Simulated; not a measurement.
Model: Si(100) 2x1 dimer surface, one row of 4 dimers, 5 layers, bottom layer H-capped and fixed, every top atom capped by H; cell 7.7 x 15.3 Å; two neighbouring H replaced by OH; about 5 Å thick over the host's atoms, 24 atoms held; the lower dihydride is canted and the layers over it are shifted sideways by a few tenths of an Å, alike in all states. Computed with PBE-D3(BJ) (plane waves to 420 eV, PAW). k mesh 2 x 1 x 1. The slab states were run without spin polarisation. No spin-orbit coupling. Slab thickness, cell and mesh are as stated and are not converged limits. All energies are electronic energies at 0 K, without vibrations. Each state was relaxed from one prepared geometry.

One SnMe4 a cell is brought to Si(100)-2x1:H with two OH. Relaxed result near the molecule:

```
atom    x (Å)  y (Å)   z (Å)
------  -----  -----  ------
H(30)   8.829  4.439   9.008
H(31)   4.622  4.425   8.995
O(62)   4.482  8.368   9.218
H(63)   3.683  8.388   9.777
O(64)   9.024  8.294   9.237
H(65)   8.292  7.729   9.546
Sn(a0)  5.248  6.280  12.072
C(a1)   3.271  5.688  11.399
H(a2)   2.979  6.234  10.495
H(a3)   3.246  4.615  11.181
H(a4)   2.545  5.905  12.193
C(a5)   5.183  8.316  12.811
H(a6)   4.339  8.448  13.499
H(a7)   6.112  8.554  13.343
H(a8)   5.073  9.011  11.969
C(a9)   6.740  6.212  10.493
H(a10)  7.726  6.392  10.941
H(a11)  6.759  5.243   9.983
H(a12)  6.466  6.995   9.774
C(a13)  5.867  4.930  13.654
H(a14)  6.862  5.209  14.020
H(a15)  5.159  4.972  14.490
H(a16)  5.906  3.902  13.275
```

### Question
What is the adsorption energy against the free SnMe4 and the slab before, and how much of it is dispersion?

### Answer
-0.44 eV (negative: bound); the D3 term gives -0.47 eV of it. Its closest contacts to the rest of the cell: H(a12)...H(65) 1.98 Å, H(a10)...H(65) 2.01 Å, C(a9)...H(65) 2.37 Å.

Here SnMe4 is tetramethyltin.
